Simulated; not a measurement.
Take MoSi$_{2}$ (space group I4/mmm, No. 139; a = 3.2168 Å, c = 7.8746 Å; relaxed with 0.1 eV smearing) as the base. Axes: x, y, z lie along a, b, c of the conventional cell.

Method: Kohn–Sham DFT with the PBE functional, run with PAW and 420 eV plane waves, scalar-relativistic without spin-orbit coupling.

One change was made to it. Results:

```csv
quantity,base,after
space group,I4/mmm (No. 139),C2/m (No. 12)
energy relative to the base (free energy F),0 meV/atom,+3.1 meV/atom
largest internal atomic displacement,–,0.003 Å
pressure,0.0 GPa,0.1 GPa
```

Task: What was done to the base?
A. biaxial strain +0.60 %, plane normal [001]
B. tensor shear ε_yz = +0.98 %
C. biaxial strain +0.99 %, plane normal [001]
D. isotropic strain −4.70 %
E. 1 GPa uniaxial tension along z

Result: B, tensor shear ε_yz = +0.98 %. For comparison, the energy relative to the base in the other runs: isotropic strain −4.70 % gives +0.204 eV/atom; biaxial strain +0.99 %, plane normal [001] gives +3.8 meV/atom; biaxial strain +0.60 %, plane normal [001] gives +1.4 meV/atom; 1 GPa uniaxial tension along z gives +0.1 meV/atom.

Relaxations keep the symmetry that start and load share; stability was not tested. The cell may lie outside the range where this phase exists.
